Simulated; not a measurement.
Start of a relaxation of (Ge)9/(AlAs)5 zinc blende (110) superlattice on Ge (the substrate's cell is 0.3 % off cubic on its mesh, so the two in-plane strains differ):

```xyz
28
Lattice="4.0776 0.0000 0.0000 0.0000 5.7506 0.0000 0.0000 0.0000 28.4533" Properties=species:S:1:pos:R:3 pbc="T T T"
Ge     0.0000     0.0000     0.0000
Ge     2.0388     1.4377     0.0000
Ge     2.0388     2.8753     2.0388
Ge     0.0000     4.3130     2.0388
Ge     0.0000     0.0000     4.0777
Ge     2.0388     1.4377     4.0777
Ge     2.0388     2.8753     6.1165
Ge     0.0000     4.3130     6.1165
Ge     0.0000     0.0000     8.1553
Ge     2.0388     1.4377     8.1553
Ge     2.0388     2.8753    10.1941
Ge     0.0000     4.3130    10.1941
Ge     0.0000     0.0000    12.2329
Ge     2.0388     1.4377    12.2329
Ge     2.0388     2.8753    14.2718
Ge     0.0000     4.3130    14.2718
Ge     0.0000     0.0000    16.3106
Ge     2.0388     1.4377    16.3106
Al     2.0388     2.8753    18.3404
As     0.0000     4.3130    18.3404
Al     0.0000     0.0000    20.3611
As     2.0388     1.4377    20.3611
Al     2.0388     2.8753    22.3819
As     0.0000     4.3130    22.3819
Al     0.0000     0.0000    24.4027
As     2.0388     1.4377    24.4027
Al     2.0388     2.8753    26.4235
As     0.0000     4.3130    26.4235
```

Method: PBE (plane waves to 420 eV, PAW). No spin–orbit coupling. Its k-point mesh 8×6×1, Fermi–Dirac width 0.01 eV.

Held fixed: cell quantities a, b, angles; free forces relaxed under 0.02 eV/Å.

Question: What does it relax into, and how much energy is released?

Answer: The energy falls by 0.061 eV, and the end has space group Pmm2, which the start had and the run cannot lower.

```xyz
28
Lattice="4.0776 0.0000 0.0000 0.0000 5.7506 0.0000 0.0000 0.0000 28.4925" Properties=species:S:1:pos:R:3 pbc="T T T"
Ge     0.0000     0.0063     0.0606
Ge     2.0388     1.4399    -0.0218
Ge     2.0388     2.8004     2.0582
Ge     0.0000     4.2391     2.0471
Ge     0.0000    -0.0586     4.0823
Ge     2.0388     1.3785     4.0984
Ge     2.0388     2.8163     6.1316
Ge     0.0000     4.2540     6.1250
Ge     0.0000    -0.0582     8.1666
Ge     2.0388     1.3794     8.1666
Ge     2.0388     2.8163    10.2015
Ge     0.0000     4.2540    10.2081
Ge     0.0000    -0.0586    12.2508
Ge     2.0388     1.3785    12.2347
Ge     2.0388     2.8004    14.2749
Ge     0.0000     4.2391    14.2860
Ge     0.0000     0.0063    16.2725
Ge     2.0388     1.4399    16.3549
Al     2.0388     2.9402    18.3526
As     0.0000     4.3828    18.3749
Al     0.0000     0.1078    20.3892
As     2.0388     1.5340    20.3993
Al     2.0388     2.9742    22.4128
As     0.0000     4.4050    22.4128
Al     0.0000     0.1078    24.4364
As     2.0388     1.5340    24.4264
Al     2.0388     2.9402    26.4730
As     0.0000     4.3828    26.4508
```
